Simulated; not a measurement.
**Worked sum: formation energy of the neutral 8 Ga_Ge in Ge (diamond, Fd-3m)**

This concerns the formation energy of the neutral 8 Ga_Ge in Ge (diamond, Fd-3m). Reaction: 56 Ge (diamond) + 8 Ga (Cmce) → cell A.

A: a supercell of 64 sites of Ge (diamond, Fd-3m) with Ga on a Ge site (4 Ge at 2.49–2.51 Å); Ga on a Ge site (4 Ge at 2.49–2.52 Å); Ga on a Ge site (3 Ge at 2.48–2.49 Å); Ga on a Ge site (4 Ge at 2.47–2.50 Å) and more; the closest two of these centres are 2.6 Å apart, the farthest 8.1 Å; spin state with PBE: run without spin.

The program with PAW potentials; structures come from PBE relaxations, nuclei static, no net charge. The program runs with its default PAW set. Other levels take these structures. The lattices are those relaxed with PBE, so at other levels the solids can be strained, which adds to the spread. Larger cells are relaxed from a start prepared with the learned potential CHGNet till forces fall under 0.03 eV/Å, which some starts already meet. A dispersion term (D3(BJ), or D4 for r2SCAN) was computed beside these levels and is taken off wherever the name lacks it. The cell is small for its defects, so this is an ordered compound on the host's lattice rather than an isolated defect.

Total energies of the cells in eV, at zero smearing width. They compare only within one column; the weights balance every element.

```tsv
cell	atoms	weight	PBE	PBE+D3(BJ)
A: Ge:8 Ga_Ge	64	+1	-270781.31822	-270799.00468
Ge (diamond)	64	−7/8	-274878.59808	-274896.59801
Ga (Cmce)	4	−2	-15132.08234	-15133.22259
```

PBE: (-270781.31822) − 7/8 × (-274878.59808) − 2 × (-15132.08234) = 1.620 eV.

PBE+D3(BJ): (-270799.00468) − 7/8 × (-274896.59801) − 2 × (-15133.22259) = 1.964 eV.
